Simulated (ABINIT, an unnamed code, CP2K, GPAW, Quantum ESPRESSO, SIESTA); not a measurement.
# CsPbBr3 (Pm-3m, 5 atoms in the cell) computed with different codes at matched settings

Self-consistent single point.

```xyz
5
Lattice="6.0765 0.0000 0.0000 0.0000 6.0765 0.0000 0.0000 0.0000 6.0765" Properties=species:S:1:pos:R:3 pbc="T T T"
Cs     0.0000     0.0000     0.0000
Pb     3.0383     3.0383     3.0383
Br     3.0383     3.0383     0.0000
Br     0.0000     3.0383     3.0383
Br     3.0383     0.0000     3.0383
```

All programs got the same cell, k-point mesh and kind of occupations (in the unnamed code's words: kpoints.mp_grid.grid = 5 5 5; scf.occupations.method = fermi_dirac; scf.occupations.width = 0.01 eV); potentials, basis and cutoffs are each program's usual ones.

```csv
code,model,pressure (GPa),k-points,cutoff
unnamed code,"PBE, default PAW files",-0.66,10,default
Quantum ESPRESSO,"PBE, PseudoDojo standard norm-conserving (PBE) pseudopotentials",-0.68,10,65 Ry
CP2K,"PBE, GPW, DZVP-MOLOPT-SR-GTH basis, GTH-PBE potentials (GTH_POTENTIALS)",-0.57,63,grid 500 Ry
ABINIT,"PBE, PAW (JTH v2.0 PBE PAW)",-0.72,10,21 Ha
SIESTA,"GGA PBE, numerical atomic orbitals DZP, PseudoDojo PBE standard norm-conserving potentials (rewritten from UPF to PSML)",-1.52,63,grid 300 Ry
GPAW,"PBE, GPAW PAW datasets PBE (gpaw-data 1.0.1)",-0.68,10,600 eV
```

The spread over the programs that give each value: pressure within 0.95 GPa.

The starting cell comes from a database of computed structures (which also holds hypothetical and non-ambient phases and stackings), without a prior relaxation at this level. Its lattice was rescaled by a random factor within 2.5 % of one. On the unnamed code's run: Spin-orbit coupling is off. A gap is left out here, as mesh or smearing make it unsure.

**Question.** Why do the programs differ, and what cannot be compared?

**Answer.** Differences of this kind can come from the potentials, where these differ, and from what each basis and cutoff leave unconverged. The valence holds different numbers of electrons (unnamed code 44, Quantum ESPRESSO 44, CP2K 34, ABINIT 44, SIESTA 44, GPAW 44). The zero of total energies and Fermi levels follows the potentials and each program's conventions, so they are not compared here. CP2K and SIESTA use small atom-centred bases, whose incompleteness enters pressures, forces and empty levels differently from a plane-wave cutoff. The unnamed code's pressure is given at a fixed set of plane waves, as the other plane-wave codes print theirs. The programs reduce the same mesh by symmetry to different extents, which changes the work and not the result.

This mesh misses zone-boundary points where a band edge of such crystals can lie, so no gaps are given.

Left out of this page: Elk and FLEUR (not drawn, or without a comparable value).

Keys are those of the unnamed code.
